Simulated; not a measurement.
Surface: beta-cristobalite SiO2(100) with geminal silanols, 2x2 cell, lowest Si atoms H-capped and held; cell 10.3 x 10.3 Å; in-plane lattice constant set by hand; about 5 Å thick over the host's atoms, 20 atoms held. Level of theory: PBE-D3(BJ) (plane waves to 420 eV, PAW). k mesh 1 x 1 x 1. The slab states were run without spin polarisation. No Hubbard U. Slab thickness, cell and mesh are as stated and are not converged limits. Energies are static: no zero-point or thermal part. Each state was relaxed from one prepared geometry.

One TiF4 a cell is brought to beta-cristobalite SiO2(100) with geminal silanols. Relaxed result near the molecule:

```
atom    x (Å)   y (Å)  z (Å)
------  -----  ------  -----
Si(3)   5.297   5.540  5.708
O(19)   5.740   6.825  4.833
O(36)   1.545  10.323  6.556
H(37)   1.592   9.475  7.037
O(40)   1.551   5.093  6.538
O(46)   6.675  10.301  6.593
H(47)   6.550   9.533  7.182
O(48)   6.604   5.189  6.653
O(50)   4.014   5.976  6.667
H(51)   3.095   5.599  6.502
Ti(a0)  3.939   7.409  8.427
F(a1)   2.400   7.911  7.639
F(a2)   3.878   5.913  9.368
F(a3)   3.895   8.569  9.754
F(a4)   5.532   7.913  7.753
```

Q: What is the adsorption energy against the free TiF4 and the slab before, and how much of it is dispersion?

A: -0.92 eV (negative: bound); the D3 term gives -0.37 eV of it. Bonds to the surface: O(50)-Ti(a0) 2.27 Å.

Here TiF4 is the monomer. The cristobalite slab is an idealised model of a hydroxylated silica surface, not a relaxed bulk phase.
